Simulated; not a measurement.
System: cubic perovskite RbCaF₃ (cubic form, which distorts at low temperature). Method: LDA (PAW).

Numerical settings: plane-wave cutoff 520 eV, 8×8×8 k mesh, Fermi–Dirac smearing 0.01 eV, scalar-relativistic PAW data made under PBE.

The cell is scaled about its equilibrium volume:

```tsv
V (Å³/atom)	P (GPa)	direct gap at Γ (eV)	smallest gap on the k mesh (eV)
15.454	4.59	7.036	7.013
15.783	2.89	6.932	6.885
16.112	1.38	6.831	6.762
16.440	0.03	6.733	6.646
16.769	-1.18	6.638	6.534
17.098	-2.25	6.545	6.428
17.427	-3.21	6.455	6.326
```

The fundamental gap (6.64 eV at the equilibrium volume, with added k points) lies elsewhere than Γ–Γ.

Note: the relaxation could not lower the start's symmetry, so the cell can be a saddle point above a distorted one; the volume lies 6 % below that of the published cell.

Spin–orbit coupling is not included.
